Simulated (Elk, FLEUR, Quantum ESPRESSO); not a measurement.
## Ho (P6_3/mmc, 2 atoms in the cell) computed with different codes at matched settings

Self-consistent single point.

```
CELL_PARAMETERS angstrom
      3.67401     0.00000     0.00000
     -1.83700     3.18178     0.00000
      0.00000     0.00000     5.63282
ATOMIC_POSITIONS crystal
  Ho 0.33333 0.66667 0.25000
  Ho 0.66667 0.33333 0.75000
```
Moments meant for the start (each program seeds them in its own way; μB, in the order of the atoms Ho Ho): 4.0 4.0.

All programs got the same cell, k-point mesh and kind of occupations, and a parallel magnetic start, but not the same starting moments: FLEUR began from 3.0 μB per atom, and Elk from a symmetry-breaking field in the spheres (in FLEUR's words: jspins = 2; fermiSmearingEnergy = 0.00367493 Htr; mesh (inpgen div1-3) = 8 8 5); potentials, basis and cutoffs are each program's usual ones.

| code | model | size of the net moment (μB/atom) | cutoff |
|---|---|---|---|
| FLEUR | PBE, all-electron FLAPW (FLEUR), scalar-relativistic valence | 3.45 | Kmax 3.8 1/bohr |
| Elk | PBE, all-electron FP-LAPW, Elk's shipped species files, default APW+lo basis | 3.73 | rgkmax 7 |
| Quantum ESPRESSO | PBE, SSSP 1.1.2 efficiency (PBE) pseudopotentials | 3.36 | 50 Ry |

The net moments differ, which can mean other magnetic states; other values may part for that reason too.

The spread over the programs that give each value: size of the net moment within 0.37 μB/atom.

The starting cell comes from a database of computed structures (which also holds hypothetical and non-ambient phases and stackings), without a prior relaxation at this level. Its lattice was rescaled by a random factor within 2.5 % of one. On FLEUR's run: Spin-orbit coupling is off. The magnetic order is the one reached from the typed start; others were not searched systematically. With U or open f shells several self-consistent states can exist. The f electrons are in the valence without U or exact exchange, which can misplace them near the Fermi level. Spin-orbit terms, which matter for f shells, are left out. The moments in the table are spin moments only: holmium's large orbital moment is missing, so they are not the metal's full magnetic moment. Values depend on the basis (sphere radii, cutoffs, local orbitals), which need not be converged.

Problem. Why do the programs differ, and what cannot be compared?

Solution. Differences of this kind can come from the potentials, where these differ, from what each basis and cutoff leave unconverged, and, with an open f shell and different starts, from different self-consistent states. These runs don't tell the causes apart. The zero of total energies and Fermi levels follows the potentials and each program's conventions, so they are not compared here. FLEUR and Elk treat all electrons, but the usual bases taken here (sphere radii, linearisation, local orbitals, empty states) were not tested for convergence, so the values are no reference for the others. Site moments depend on each program's spheres or projections; the total moment of the cell does not.

Left out of this page: unnamed code (with a known weakness of the program); GPAW (failed or unconverged).
